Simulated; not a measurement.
A computed series for CdS: response to strain

The reference is CdS in the zinc blende structure (space group F-43m, No. 216; a = 5.927 Å). Axes: x, y, z lie along the cube axes.

Strains are applied to the cell and any free atomic positions relax; under biaxial strain the out-of-plane vector relaxes too.

Calculations: DFT with PBE, PAW potentials and a 420 eV plane-wave cutoff, no spin-orbit coupling.

Candidates:
(a) biaxial strain +2.00 %, plane normal [001], relaxed out of plane
(b) biaxial strain −1.00 %, plane normal [001], relaxed out of plane
(c) biaxial strain −2.50 %, plane normal [001], relaxed out of plane
(d) biaxial strain +2.50 %, plane normal [001], relaxed out of plane

Notes on the quantities. in-plane stress: mean in-plane stress (compression positive).

### Question
Order them by in-plane stress, lowest first.

### Answer
(d) biaxial strain +2.50 %, plane normal [001], relaxed out of plane (-1.1 GPa), (a) biaxial strain +2.00 %, plane normal [001], relaxed out of plane (-0.9 GPa), (b) biaxial strain −1.00 %, plane normal [001], relaxed out of plane (+0.5 GPa), (c) biaxial strain −2.50 %, plane normal [001], relaxed out of plane (+1.3 GPa)

Stability against distortions was not tested.
